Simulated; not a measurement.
The reference is MgTe in the wurtzite structure (space group P6_3mc, No. 186; a = 4.561 Å, c = 7.412 Å). Axes: x lies along a and z along c of the hexagonal cell.

Level of theory: DFT with PBEsol, PAW potentials and a 420 eV plane-wave cutoff, no spin-orbit coupling.

Strains are applied to the cell and any free atomic positions relax.

One change was made to it. Results:

```csv
quantity,base,after
"valence-band top at Γ (three highest levels, from the VBM)","0.00, -0.02, -0.02 eV","0.00, -0.04, -0.06 eV"
electron mass,"0.15 mₑ along c, 0.17 mₑ across (at Γ)","0.15 mₑ along c, 0.17 mₑ across (at Γ)"
band gap,2.39 eV,2.37 eV
```

Problem. Which change produced these results?
A. tensor shear ε_xz = +1.67 %
B. tensor shear ε_xz = +2.00 %
C. tensor shear ε_xz = +0.67 %

Solution. C, tensor shear ε_xz = +0.67 %. For comparison, the band gap in the other runs: tensor shear ε_xz = +2.00 % gives 2.30 eV; tensor shear ε_xz = +1.67 % gives 2.32 eV.

With Te present, leaving out spin-orbit coupling can change the band edges. Effective masses come from finite differences of ±0.01 Å⁻¹. Whether these cells are dynamically stable was not tested.
